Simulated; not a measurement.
We consider BiTeBr (P3m1, No. 156, 3 atoms in the cell; start mp-33723), described by dielectric-dependent PBEsol hybrid (plane waves, PAW).

Run with plane-wave cutoff 460 eV, 9×9×4 k mesh (along the axes of the cell as run), Fermi–Dirac smearing 0.01 eV, scalar-relativistic PAW data made under PBE.

Cell (relaxed with PBE-D3(BJ)):

```cif
data_BiBrTe
_chemical_formula_sum 'Bi1 Te1 Br1'
_space_group_name_H-M_alt 'P3m1'
_space_group_IT_number 156
_space_group_name_Hall 'P 3 -2"'
_cell_length_a 4.27488
_cell_length_b 4.27488
_cell_length_c 6.48604
_cell_angle_alpha 90.000
_cell_angle_beta 90.000
_cell_angle_gamma 120.000
loop_
_atom_site_label
_atom_site_type_symbol
_atom_site_symmetry_multiplicity
_atom_site_Wyckoff_symbol
_atom_site_fract_x
_atom_site_fract_y
_atom_site_fract_z
_atom_site_occupancy
Bi1 Bi 1 a 0.00000 0.00000 0.00693 1
Te1 Te 1 b 0.33333 0.66667 0.27694 1
Br1 Br 1 c 0.66667 0.33333 0.71613 1
```

Problem. Predict the band gap and Γ–Γ gap.

Solution. 
band gap: 1.39 eV
Γ–Γ gap: 2.77 eV

Note: cell and atoms aren't relaxed at this level (largest force component 0.26 eV/Å, pressure -0.8 GPa).

Spin–orbit coupling is not included; with these elements it can move the gap by several tenths of an eV or more.

The computed numbers hold no vibrational or temperature effects.

Computing time: about 12 core-minutes (a rough figure).

A start named mp-… is a Materials Project structure, which need not be a measured phase.

The program is a first-principles code.
